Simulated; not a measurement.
A self-consistent single point of ZrSi₂ (Cmcm, 6 atoms in the cell) with the unnamed code.

Method of the run: LDA (PW92), PAW files made with PBE (plane waves; the unnamed code).

```yaml
crystal:
  lattice:
    - [1.82885, -7.38352, 0.00000]
    - [1.82885, 7.38352, 0.00000]
    - [0.00000, 0.00000, 3.64754]
  atoms:
    - { symbol: Zr, position: [0.89409, 0.10591, 0.75000] }
    - { symbol: Zr, position: [0.10591, 0.89409, 0.25000] }
    - { symbol: Si, position: [0.44854, 0.55146, 0.25000] }
    - { symbol: Si, position: [0.55146, 0.44854, 0.75000] }
    - { symbol: Si, position: [0.25025, 0.74975, 0.75000] }
    - { symbol: Si, position: [0.74975, 0.25025, 0.25000] }
```

Reference input (self-consistent single point, DFT, LDA (PW92), plane waves, PAW files made with PBE): kpoints.mp_grid.grid = 8 8 7; hamiltonian.xc = lda; hamiltonian.pseudopotentials = {kind: paw} (the program's default PAW files); scf.occupations.method = methfessel_paxton; scf.occupations.width = 0.136 eV. This run's input differs from it in these lines:

Unnamed-code input:
```diff
@@ -14,3 +14,3 @@
 kpoints:
-  mp_grid: { grid: [8, 8, 7] }
+  mp_grid: { grid: [18, 18, 18] }
 hamiltonian:
```

The program printed (abridged):

```
SCF iter   1: F=—  HF=-10594.671491 eV  |F-HF|=—  |Δ(HF+E_count)|=         —  Δρ=3.09e-2  dr2=2.99e0  ethr=3.10e-3  ⟨swp⟩=6.2  Hψ=120799  notcnv=0
all-band conjugate gradients solve this SCF's bands
preconditioner: auto → Kerker (q_TF=auto, 2.348 Å⁻¹)
SCF iter   2: F=—  HF=-10594.303039 eV  |F-HF|=—  |Δ(HF+E_count)|=   3.68e-1  S|Δr|=    0.00e0  Δρ=1.84e-2  dr2=1.01e0  ethr=3.10e-3  ⟨swp⟩=1.7  Hψ=32239  notcnv=0  defer=281
   [... lines left out ...]
SCF iter   5: F=—  HF=-10594.096370 eV  |F-HF|=—  |Δ(HF+E_count)|=   2.34e-4  S|Δr|=    0.00e0  Δρ=1.81e-4  dr2=4.96e-5  ethr=3.18e-6  ⟨swp⟩=2.3  Hψ=33856  notcnv=0  defer=845
SCF iter   6: F=—  HF=-10594.096360 eV  |F-HF|=—  |Δ(HF+E_count)|=   1.05e-5  S|Δr|=    0.00e0  Δρ=2.17e-5  dr2=5.79e-7  ethr=1.24e-7  ⟨swp⟩=2.1  Hψ=34959  notcnv=0  defer=850
SCF iter   7: F=-10594.096360 eV  HF=-10594.096360 eV  |F-HF|=8.30e-9  |Δ(HF+E_count)|=   1.14e-7  S|Δr|=    0.00e0  Δρ=4.15e-6  dr2=1.72e-8  ethr=2.50e-10  ⟨swp⟩=10.1  Hψ=118021  notcnv=0
SCF 1 converged in 7 iterations: F = -10594.096360 eV  dr2 = 1.72e-8
Stability not checked (fill_not_monotonic)
Free energy (F): -10594.096360 eV
Internal energy: -10594.096502 eV  (E = F + TS)
E sigma→0 (E₀):  -10594.096395 eV
Entropy (-TS):   0.000143 eV (0.024 meV/atom)
Fermi energy:    12.682766 eV
--- Forces (eV/Å), atoms counted from 1 ---
  atom   1  Zr     0.00000000    -0.08262690     0.00000000
  atom   2  Zr     0.00000000     0.08262690     0.00000000
  atom   3  Si     0.00000000     0.23194114     0.00000000
  atom   4  Si     0.00000000    -0.23194114     0.00000000
  atom   5  Si     0.00000000     0.01578726     0.00000000
  atom   6  Si     0.00000000    -0.01578726     0.00000000
--- Stress (GPa, compression-positive) ---
       -2.670930       0.000000       0.000000
        0.000000      -3.289991       0.000000
        0.000000       0.000000      -2.359087
  P = ⅓ Tr σ = -2.7733 GPa (-27.733 kbar)
  The stress holds the Pulay correction. Without it, at fixed plane waves, as pw.x and ABINIT print it: P = -2.7815 GPa
```

The run converged in 7 iterations. Against the reference run the free energy stays essentially unchanged (within 1 meV/atom), the pressure hardly changes (-2.70 to -2.77 GPa) and the largest force goes from 0.210 to 0.232 eV/Å.

The starting cell comes from a database of computed structures (which also holds hypothetical and non-ambient phases and stackings), without a prior relaxation at this level. Its lattice was rescaled by a random factor within 2.5 % of one. The unnamed code's pressure includes its estimate of the finite-basis (Pulay) stress.

Cost on one core of a shared machine: roughly 60 s.
